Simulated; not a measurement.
Start of a relaxation of (Al,In)As alloy cell Al5In3As8 (zinc blende start), prepared with a machine-learned potential:

```xyz
16
Lattice="0.0021 5.9053 5.9053 5.9053 0.0021 5.9053 5.9053 5.9053 0.0021" Properties=species:S:1:pos:R:3 pbc="T T T"
In     0.0347    -0.0029     0.0347
Al     2.9535     2.9258    -0.0258
Al     2.9179    -0.0337     2.9179
In     5.9400     2.9884     2.9508
Al    -0.0258     2.9258     2.9535
Al     2.9866     5.9382     2.9866
In     2.9508     2.9884     5.9400
Al     5.8795     5.9072     5.8795
As     1.5580     1.5612     1.5580
As     4.2643     4.4251     1.4735
As     4.3419     1.3903     4.3419
As     7.4633     4.5117     4.5149
As     1.4735     4.4251     4.2644
As     4.4317     7.3833     4.4317
As     4.5149     4.5117     7.4633
As     7.3788     7.2181     7.3788
```

Level of theory: PBE (plane waves to 420 eV, PAW). Spin–orbit coupling is left out. Its k-point mesh 4×4×4, Fermi–Dirac width 0.01 eV.

Held fixed: nothing of the cell; free forces relaxed under 0.03 eV/Å.

Task: What does it relax into, and how much energy is released?

Result: The energy falls by 0.106 eV, and the end has space group R3m, which the start had and the run cannot lower.

```xyz
16
Lattice="0.0056 5.8982 5.8982 5.8982 0.0056 5.8982 5.8982 5.8982 0.0056" Properties=species:S:1:pos:R:3 pbc="T T T"
In     0.0086    -0.0008     0.0086
Al     2.9474     2.9489     0.0025
Al     2.9420    -0.0043     2.9420
In     5.9069     2.9605     2.9511
Al     0.0025     2.9489     2.9474
Al     2.9552     5.9015     2.9552
In     2.9511     2.9605     5.9069
Al     5.9008     5.8993     5.9008
As     1.5382     1.5377     1.5382
As     4.2934     4.4250     1.4787
As     4.3553     1.4090     4.3553
As     7.4364     4.4901     4.4896
As     1.4787     4.4250     4.2934
As     4.4273     7.3736     4.4273
As     4.4896     4.4901     7.4364
As     7.3769     7.2453     7.3769
```
